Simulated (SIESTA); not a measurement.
Band structure of LuIn3 (Pm-3m, 4 atoms in the cell).

```
LuIn3
1.0
    4.57392     0.00000     0.00000
    0.00000     4.57392     0.00000
    0.00000     0.00000     4.57392
Lu In
1 3
Direct
  0.00000   0.00000   0.00000
  0.50000   0.00000   0.50000
  0.00000   0.50000   0.50000
  0.50000   0.50000   0.00000
```

Level of theory: SIESTA 5.4.2 with GGA PBEsol, numerical atomic orbitals DZP, PseudoDojo PBEsol standard norm-conserving potentials (rewritten from UPF to PSML).

Settings: XC.functional = GGA; XC.authors = PBEsol; potentials = PseudoDojo PBEsol standard; PAO.BasisSize = DZP; PAO.EnergyShift = 0.01 Ry; MeshCutoff = 400 Ry; kgrid.MonkhorstPack = 6 6 6; OccupationFunction = FD; ElectronicTemperature = 580.23 K; MaxSCFIterations = 150; SCF.Mixer.Method = Broyden; SCF.Mixer.Weight = 0.2; SCF.Mixer.History = 8; SCF.DM.Tolerance = 1.0E-04.

The starting cell comes from a database of computed structures (which also holds hypothetical and non-ambient phases and stackings), without a prior relaxation at this level. Spin-orbit coupling is off. Values carry the incompleteness of an atom-centred basis.

Levels in eV from the Fermi level, bands 29 to 34:
```tsv
point	29	30	31	32	33	34
Γ	-2.91	-1.81	-1.81	-1.81	1.93	2.27
X	-1.52	-1.52	-1.37	-1.05	1.26	1.26
M	-4.62	-4.35	-0.36	-0.36	1.22	1.90
R	-4.63	-3.87	-2.76	-2.76	-2.76	0.53
```

Bands cross the Fermi level along this path, so the cell is metallic at this level.

Higher empty bands are left out: an atom-centred basis made for the valence describes them poorly.
